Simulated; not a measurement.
# Point defect Y on the Zr site + O vacancy in metastable polar orthorhombic ZrO2

Method: PBE, PAW (plane waves to 420 eV). The supercell holds 96 host sites (2×2×2 repeats of a cell of 12 atoms), with a 2×2×2 shifted k-point sampling for the final energies. Sites at the start: the Zr site; O(1) 2.04 Å away. Finite-size correction: monopole term and site-potential alignment. Dielectric constants: PBE linear response of the host. These values are not converged in cell size to better than tenths of an eV.  Spin–orbit coupling is left out. Each state is the lowest found from its start.

The name describes the start; the neighbours show where the atoms ended.

Charges with a result: +1, 0. Others weren't obtained, and one of them could lie lower, also by skipping a charge.

| charge | moment (μB) | point group | largest move off a lattice site (Å) | neighbours of the last Y atom of the defect at the end (Å) | image correction with alignment (eV) |
|---|---|---|---|---|---|
| +1 | not spin-polarised | C1 | 0.36 | O 2.19, O 2.24, O 2.25, O 2.26, O 2.27, O 2.35, O 2.90 | -0.02 |
| 0 | 1.0 | C1 | 0.17 | O 2.22, O 2.27, O 2.27, O 2.29, O 2.33, O 2.35, O 3.03 | 0.00 |

Point groups are those of the whole cell at tolerances of 0.03 and 0.1 Å ("near" where only the looser one holds); none is given for unsettled states.

Transition levels above the valence-band maximum: ε(+1/0) = 2.79 eV. On the lower envelope of the bound states, inside the gap: (+1/0) at 2.79 eV.

Flagged in the runs: a host whose relaxation on this sampling wasn't shown to rest, a strain field that reaches the edge of the cell.

All states together cost roughly 40 core-minutes.
